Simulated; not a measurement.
Seebeck coefficient (μV/K, mean over directions) of p-type AlP (F-43m) against carrier density, PBEsol with spin-orbit coupling, rigid bands run with an electronic-structure code. Computed gap 1.43 eV; densities at which minority carriers matter at this gap, or further valleys turn the trend, are left out. Conductivity mass 0.68 mₑ (harmonic mean over directions), N_v = 5.5e19 cm⁻³ at 300 K.

| hole density | 300 K | 500 K |
|---|---|---|
| 1e16 cm⁻³ | 992 | 1063 |
| 1e17 cm⁻³ | 794 | [?] |
| 1e18 cm⁻³ | 596 | 666 |
| 3e18 cm⁻³ | 501 | 572 |
| 1e19 cm⁻³ | 399 | 468 |
| 3e19 cm⁻³ | 307 | 375 |
| 1e20 cm⁻³ | 212 | 274 |
| 3e20 cm⁻³ | 134 | [?] |
| 1e21 cm⁻³ | [?] | 104 |

**Question.** Complete the blanks.

**Answer.** 
- 1e17 cm⁻³, 500 K: 865
- 3e20 cm⁻³, 500 K: 187
- 1e21 cm⁻³, 300 K: 67

Rigid bands with a gap fixed in temperature, one relaxation time for all states, no polarons or phonon drag, and whether or not such doping can be reached.
